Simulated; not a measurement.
# A computed series for hypothetical rock salt ZnSe: response to strain

Base system: ZnSe in the rock salt structure (space group Fm-3m, No. 225; a hypothetical phase, not in the database extracts checked; relaxed with 0.1 eV smearing).

```yaml
crystal:
  lattice:
    - [0.00000, 2.63555, 2.63555]
    - [2.63555, 0.00000, 2.63555]
    - [2.63555, 2.63555, 0.00000]
  atoms:
    - { symbol: Zn, position: [0.00000, 0.00000, 0.00000] }
    - { symbol: Se, position: [0.50000, 0.50000, 0.50000] }
```

Cartesian axes are those of the cell as printed.

Strains are applied to the cell and any free atomic positions relax; under biaxial strain the out-of-plane vector relaxes too.

Levels (PAW): PBEsol (420 eV, no spin-orbit coupling); r2SCAN (500 eV, without spin-orbit coupling).

Pressures by level, all at the geometries relaxed with PBEsol:

| case | PBEsol | r2SCAN |
|---|---|---|
| base | 0.0 GPa | 2.2 GPa |
| biaxial strain +2.03 %, plane normal [001], relaxed out of plane | -1.8 GPa | 0.2 GPa |
| uniaxial strain ε_xx = +0.75 % | -0.6 GPa | 1.6 GPa |
| strain tensor (xx, yy, zz, yz, xz, xy) = (+1.04, −0.10, −1.24, −0.05, +1.29, −1.38) % | 0.3 GPa | 2.6 GPa |
| tensor shear ε_xz = +1.95 % | 0.0 GPa | 2.2 GPa |

Single points use the geometry relaxed with PBEsol. Their cutoffs differ, which shifts pressures a little. Stability against distortions was not tested. The base started in Pnma and relaxed to Fm-3m at this level. All final runs are without spin polarisation.
